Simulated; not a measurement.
rock salt NaCl, (110) cell, strained to LiBr (held in plane at the lattice of LiBr): strain -3.29 and -3.29 % in plane, +2.43 % along the normal after relaxing.

```
CELL_PARAMETERS angstrom
      3.89616     0.00000     0.00000
      0.00000     5.51000     0.00000
      0.00000     0.00000     4.12647
ATOMIC_POSITIONS crystal
  Na 0.00000 0.00000 0.00000
  Cl 0.00000 0.50000 0.00000
  Na 0.50000 0.50000 0.50000
  Cl 0.50000 0.00000 0.50000
```

Values marked by level come from PBE (plane waves to 420 eV, PAW); r2SCAN (plane waves to 500 eV, PAW); PBE with spin-orbit coupling (plane waves to 420 eV, PAW); HSE06 (plane waves to 420 eV, PAW). Geometries and values that name no level are of the first. Values not marked SOC have no spin–orbit coupling; PBE gaps are too small against experiment. Its k-point mesh 8×6×8, Fermi–Dirac width 0.01 eV. HSE06 ran on meshes of its own (5×4×5); its edges and gaps are taken over the mesh and over extra points off it, mostly where PBE has its edges.

All levels ran on one geometry.

```
level     mesh  gap (eV)  valence edge over the mean potential (eV)  conduction edge (eV)
-------  -----  --------  -----------------------------------------  --------------------
PBE      8×6×8      5.03                                      -0.79                  4.23
r2SCAN   8×6×8      5.82                                      -1.22                  4.60
HSE06    5×4×5      6.40                                      -1.79                  4.61
PBE+SOC  8×6×8      5.01                                      -0.78                  4.23
```
